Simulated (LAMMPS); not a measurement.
Symmetric tilt boundaries about [001] in Cu (fcc) at 0 K, each the lowest of many starting structures.

Level of theory: classical force field (static), pair style meam, file library.meam (library.meam-Cu), run in LAMMPS.

| rotation (°) | energy | Σ | excess volume | plane |
|---|---|---|---|---|
| 22.6 | 1.03 J/m² | 13 | 0.37 Å | (510) |
| 28.1 | 1.12 J/m² | 17 | 0.40 Å | (410) |
| 36.9 | 1.04 J/m² | 5 | 0.45 Å | (310) |
| 53.1 | 0.806 J/m² | 5 | 0.36 Å | (210) |

Caution: the potential MEAM library.meam-Cu is a first-neighbour MEAM set with a 4 Å cutoff, used here without a parameter file and away from the static properties it was fitted to.

Caution: the lowest energy was reached by under three starts, so a lower structure may have been missed.
